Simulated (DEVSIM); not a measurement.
Device: Cr/ZrO2/SiO2/p-Si capacitor, at 300 K.

```csv
layer (left to right),material,thickness (nm),Na (cm⁻³)
1,ZrO2,2.70,-
2,SiO2,1.50,-
3,Si,2300,6e16
```

Metal gate on the left, work function 4.5 eV. Fixed charge at the semiconductor interface 0 cm⁻² (in units of +e); no interface traps.

Constants are typed, rounded textbook-type inputs, not results; the design itself was drawn at random and stands for no fabricated device. Values at 300 K; Nc and Nv go as T^1.5, mobilities as T to minus their exponent, the gap by Varshni's rule with the affinity fixed.

```
parameter         ZrO2  SiO2        Si
----------------  ----  ----  --------
gap (eV)           5.7     9     1.124
affinity (eV)      2.6   0.9      4.05
permittivity        25   3.9      11.7
Nc (cm⁻³)            -     -   2.86e19
Nv (cm⁻³)            -     -    3.1e19
Varshni α (eV/K)     -     -  0.000473
Varshni β (K)        -     -       636
```

DEVSIM, 1D Poisson equation in equilibrium, Boltzmann statistics, complete ionisation; no quantum confinement or tunnelling. Metal contacts follow the ideal Schottky-Mott rule: no Fermi-level pinning, no interface dipoles.

The temperature was swept, all else fixed.

```
temperature (K)  flat-band voltage (V)  threshold voltage (band bending 2φF) (V)  minimum of the low-frequency capacitance (μF/cm²)
---------------  ---------------------  ----------------------------------------  -------------------------------------------------
250                              -0.56                                      0.40                                             0.0781
300                              -0.51                                      0.36                                             0.0852
350                              -0.47                                      0.32                                             0.0901
400                              -0.42                                      0.29                                              0.101
450                              -0.37                                      0.25                                              0.111
500                              -0.31                                       ___                                                ___
```

Question: Fill in the missing entries.

Answer: 
- 500, threshold voltage (band bending 2φF) (V): 0.20
- 500, minimum of the low-frequency capacitance (μF/cm²): 0.126
